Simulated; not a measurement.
Consider a 16-atom cell of (Ga,In)(As,Sb) started in the zinc blende structure, site fractions Ga 0.375, In 0.625, As 0.500, Sb 0.500, short-range order -0.07 among the nearest cation sites and -0.17 among the nearest anion sites (0 is random, a negative value favours unlike neighbours), space group P1 at the end. Its start:

```
CELL_PARAMETERS angstrom
      0.00611     6.25371     6.25393
      6.25464     0.00604     6.25400
      6.25700     6.25615     0.00368
ATOMIC_POSITIONS crystal
  Ga 0.98634 0.98508 0.01368
  In 0.98392 0.00854 0.50554
  In 0.98691 0.51606 0.01913
  Ga 0.00330 0.50547 0.47937
  In 0.52012 0.99096 0.00393
  In 0.51290 0.00977 0.48087
  Ga 0.49190 0.49291 0.01656
  In 0.51633 0.49373 0.48267
  Sb 0.12368 0.12035 0.11211
  Sb 0.11845 0.13177 0.63860
  As 0.13580 0.63046 0.12579
  Sb 0.12184 0.61495 0.62303
  As 0.63414 0.13958 0.11136
  As 0.61630 0.12453 0.63240
  As 0.61872 0.62024 0.11405
  Sb 0.62937 0.61559 0.64091
```

The mixing enthalpy is taken against the end members in the zinc blende type, relaxed in the same cell and mesh.

Computed with PBE (plane waves to 420 eV, PAW). Spin–orbit coupling is left out; with elements this heavy it can move edges by tenths of an eV. In GaSb, InAs and InSb, PBE puts the s-like conduction level below the top of the p-like valence levels at Γ, so their gaps come out as zero, though the real crystals are semiconductors. Its k-point mesh 4×4×4, Fermi–Dirac width 0.01 eV.

| end member | weight | volume per atom (Å³) | PBE gap (eV) |
|---|---|---|---|
| GaAs | 0.188 | 23.70 | 0.16 |
| GaSb | 0.188 | 30.08 | 0.00 |
| InAs | 0.312 | 29.65 | 0.00 |
| InSb | 0.312 | 36.43 | 0.00 |

Problem. Predict the alloy's volume, bond lengths, mixing enthalpy and gap.

Solution. 
- volume per atom: 30.69 Å³
- In–Sb bonds (within 1.22 times the sum of covalent radii): 2.814 Å on average, from 2.783 to 2.837 (10)
- As–In bonds (within 1.22 times the sum of covalent radii): 2.690 Å on average, from 2.631 to 2.741 (10)
- As–Ga bonds (within 1.22 times the sum of covalent radii): 2.609 Å on average, from 2.572 to 2.678 (6)
- Ga–Sb bonds (within 1.22 times the sum of covalent radii): 2.693 Å on average, from 2.655 to 2.737 (6)
- mixing enthalpy per site of the first mixed sublattice: 96 meV
- departure of the mean lattice parameter from Vegard's line: +0.2 %
- PBE gap over the mesh and listed points off it: 0.09 eV (for this one small periodic cell; its low symmetry can split p-like levels that are degenerate in the end members, so this is no estimate of the random alloy's gap)
